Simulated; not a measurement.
**By hand: formation energy of Ta3N5 (Cmcm) from the elements**

Consider the formation energy of Ta3N5 (Cmcm) from the elements. Reaction: 3 Ta (bcc) + 5/2 N2 (gas) → Ta3N5 (Cmcm). A negative value means that the right-hand side lies lower. The value is per atom of the solid.

Ta3N5 (Cmcm), 16 atoms in the cell. Conventional cell: a = 3.901 Å, b = 10.304 Å, c = 10.340 Å, α = β = γ = 90.00°.

The program with PAW potentials; structures come from PBE relaxations, nuclei static, no net charge. The program runs with its default PAW set. Other levels take these structures. The lattices are those relaxed with PBE, so at other levels the solids can be strained, which adds to the spread. A dispersion term (D3(BJ), or D4 for r2SCAN) was computed beside these levels and is taken off wherever the name lacks it. Spin-orbit coupling is left out.

Total energies of the cells in eV, at zero smearing width. They compare only within one column; the weights balance every element.

| cell | atoms | weight | r2SCAN | r2SCAN+D4 |
|---|---|---|---|---|
| Ta3N5 (Cmcm) | 16 | +1 | -63534.36384 | -63535.78555 |
| Ta (bcc) | 1 | −6 | -9944.31688 | -9944.41330 |
| N2 (gas) | 2 | −5 | -769.61785 | -769.62015 |

r2SCAN: (-63534.36384) − 6 × (-9944.31688) − 5 × (-769.61785) = -20.373 eV; dividing by 16 atoms gives -1.27 eV/atom.

r2SCAN+D4: (-63535.78555) − 6 × (-9944.41330) − 5 × (-769.62015) = -21.205 eV; dividing by 16 atoms gives -1.33 eV/atom.

What follows from the r2SCAN value: A formula unit of Ta3N5 has 8 atoms, so it forms with -1.2733 × 8 = -10.186 eV, or -982.8 kJ/mol at 96.485 kJ/mol per eV.
